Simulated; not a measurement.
Se, response to strain

The reference is Se (space group P3_121, No. 152; a = 4.5294 Å, c = 5.0424 Å; made of chains). Axes: x lies along a and z along c of the hexagonal cell.

Strains are applied to the cell and any free atomic positions relax; under biaxial strain the out-of-plane vector relaxes too; under stress the whole cell relaxes.

All numbers come from PBE, no SOC, earlier PAW set.

Notes on the quantities. energy relative to the base: free energy F; pressure: mean of the normal stresses, compression positive.

```tsv
variant	width of the top valence band	energy relative to the base	pressure	band gap	gap character
base	1.28 eV	0 meV/atom	0.00 GPa	1.04 eV	indirect, L → H
biaxial strain +0.93 %, plane normal [001], relaxed out of plane	1.21 eV	–	-0.05 GPa	1.09 eV	indirect, L → H
biaxial strain +3.40 %, plane normal [001], relaxed out of plane	1.03 eV	–	-0.13 GPa	1.21 eV	indirect, L → H
isotropic strain −1.55 %	1.46 eV	+2.9 meV/atom	0.71 GPa	1.09 eV	indirect, L → H
isotropic strain +2.86 %	1.03 eV	+8.8 meV/atom	-1.01 GPa	0.89 eV	indirect, L → H
isotropic strain +4.95 %	0.91 eV	+25 meV/atom	-1.53 GPa	0.76 eV	indirect, L → H
uniaxial strain ε_zz = +1.90 %	___	___	___	0.89 eV	indirect, L → H
tensor shear ε_xy = −0.41 %	–	0.0 meV/atom	0.00 GPa	1.20 eV	indirect, R₂ → k = (1/3, 1/3, -0.429) in the run's primitive reciprocal basis
tensor shear ε_yz = −0.76 %	–	+0.2 meV/atom	0.00 GPa	1.02 eV	indirect, L₂ → D₂
uniaxial stress, 0.5 GPa tension along z	1.34 eV	+0.4 meV/atom	–	0.93 eV	indirect, L → H
```

### Question
Complete the table.

### Answer

- uniaxial strain ε_zz = +1.90 %, width of the top valence band: 1.24 eV
- uniaxial strain ε_zz = +1.90 %, energy relative to the base: +2.3 meV/atom
- uniaxial strain ε_zz = +1.90 %, pressure: -0.55 GPa

Stability under load was not tested beyond the relaxation. No dispersion term is included, though the crystal is made of layers, chains or molecules, so its spacings can come out too wide. Labels are those of the standard path for the cell's own space group.
